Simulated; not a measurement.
# Point defect Zn vacancy + In on the Zn site in wurtzite ZnO

The numbers are results of PBE, PAW (plane waves to 420 eV), not measurements. Cell: 96 sites, 3×2×2 repeats of a cell of 8 atoms; final energies on a 2×2×2 shifted mesh. Sites at the start: the Zn site; Zn 3.25 Å away. Charged cells carry a point-charge image correction with potential alignment at far atoms. Dielectric constants: PBE linear response of the host. Host gap at this level: 0.74 eV. These values are not converged in cell size to better than tenths of an eV. Levels are measured in PBE's own, too narrow, gap. Spin–orbit coupling is left out, which matters little at the oxygen 2p valence edge of ZnO. Each state is the lowest found from its start.

Formation energies E_f are given with the Fermi level at the valence-band maximum. Chemical conditions: O-rich (Δμ(Zn) = -2.85 eV, Δμ(In) = -3.89 eV, bounded by bixbyite In2O3; only phases computed here count, gases as isolated molecules at 0 K). Reference phases: In: tetragonal indium, Zn: hcp Zn.

The name describes the start; the neighbours show where the atoms ended.

Charges with a result: 0, −1. Others weren't obtained, and one of them could lie lower, also by skipping a charge.

```
charge         moment (μB)  largest move off a lattice site (Å)  neighbours of the last In atom of the defect at the end (Å)  image correction with alignment (eV)  E_f, O-rich (eV)  above the lowest spin state (eV)
------  ------------------  -----------------------------------  -----------------------------------------------------------  ------------------------------------  ----------------  --------------------------------
0                      1.0                                 0.36                               O 2.03, O 2.08, O 2.11, O 2.11                                  0.00              2.35                              0.00
0                      1.0                                 0.36                               O 2.03, O 2.08, O 2.11, O 2.11                                  0.00              2.35                              0.00
−1      not spin-polarised                                 0.46                               O 2.03, O 2.07, O 2.12, O 2.12                                  0.25              2.59                              0.00
−1                     0.0                                 0.46                               O 2.03, O 2.07, O 2.12, O 2.12                                  0.25              2.59                              0.00
```

Starting moments that weren't kept: charge 0 began with 3 μB and ended with 1.0; charge −1 began with 2 μB and ended with 0.0.

Transition levels above the valence-band maximum: ε(0/−1) = 0.25 eV. On the lower envelope of the bound states, inside the gap: (0/−1) at 0.25 eV.

Flagged in the runs: a host whose relaxation on this sampling wasn't shown to rest, a strain field that reaches the edge of the cell.

All states together cost very roughly 9 core-hours.
